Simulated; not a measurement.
Start of a relaxation of (MgS)6/(ZnSe)6 zinc blende (001) superlattice on MgS +3.0% (MgS held in this type, which need not be the stable form):

```
CELL_PARAMETERS angstrom
      4.15009     0.00000     0.00000
      0.00000     4.15009     0.00000
      0.00000     0.00000    33.67478
ATOMIC_POSITIONS crystal
  Mg 0.00000 0.00000 0.00000
  S  0.50000 0.00000 0.04141
  Mg 0.50000 0.50000 0.08283
  S  0.00000 0.50000 0.12424
  Mg 0.00000 0.00000 0.16566
  S  0.50000 0.00000 0.20707
  Mg 0.50000 0.50000 0.24849
  S  0.00000 0.50000 0.28990
  Mg 0.00000 0.00000 0.33131
  S  0.50000 0.00000 0.37273
  Mg 0.50000 0.50000 0.41414
  S  0.00000 0.50000 0.45556
  Zn 0.00000 0.00000 0.49722
  Se 0.50000 0.00000 0.53914
  Zn 0.50000 0.50000 0.58106
  Se 0.00000 0.50000 0.62298
  Zn 0.00000 0.00000 0.66490
  Se 0.50000 0.00000 0.70682
  Zn 0.50000 0.50000 0.74874
  Se 0.00000 0.50000 0.79066
  Zn 0.00000 0.00000 0.83258
  Se 0.50000 0.00000 0.87450
  Zn 0.50000 0.50000 0.91641
  Se 0.00000 0.50000 0.95833
```

Method: PBE (plane waves to 420 eV, PAW). Spin–orbit coupling is left out. Its k-point mesh 6×6×1, Fermi–Dirac width 0.01 eV.

Held fixed: cell quantities a, b, angles; free forces relaxed under 0.02 eV/Å.

**Question.** What does it relax into, and how much energy is released?

**Answer.** The energy falls by 0.126 eV, and the end has space group Pmm2, which the start had and the run cannot lower.

```
CELL_PARAMETERS angstrom
      4.15009     0.00000     0.00000
      0.00000     4.15009     0.00000
      0.00000     0.00000    33.07749
ATOMIC_POSITIONS crystal
  Mg 0.00000 0.00000 0.00343
  S  0.50000 0.00000 0.04478
  Mg 0.50000 0.50000 0.08610
  S  0.00000 0.50000 0.12718
  Mg 0.00000 0.00000 0.16842
  S  0.50000 0.00000 0.20953
  Mg 0.50000 0.50000 0.25077
  S  0.00000 0.50000 0.29189
  Mg 0.00000 0.00000 0.33314
  S  0.50000 0.00000 0.37425
  Mg 0.50000 0.50000 0.41544
  S  0.00000 0.50000 0.45643
  Zn 0.00000 0.00000 0.49399
  Se 0.50000 0.00000 0.53594
  Zn 0.50000 0.50000 0.57801
  Se 0.00000 0.50000 0.62011
  Zn 0.00000 0.00000 0.66226
  Se 0.50000 0.00000 0.70434
  Zn 0.50000 0.50000 0.74650
  Se 0.00000 0.50000 0.78858
  Zn 0.00000 0.00000 0.83075
  Se 0.50000 0.00000 0.87281
  Zn 0.50000 0.50000 0.91501
  Se 0.00000 0.50000 0.95706
```
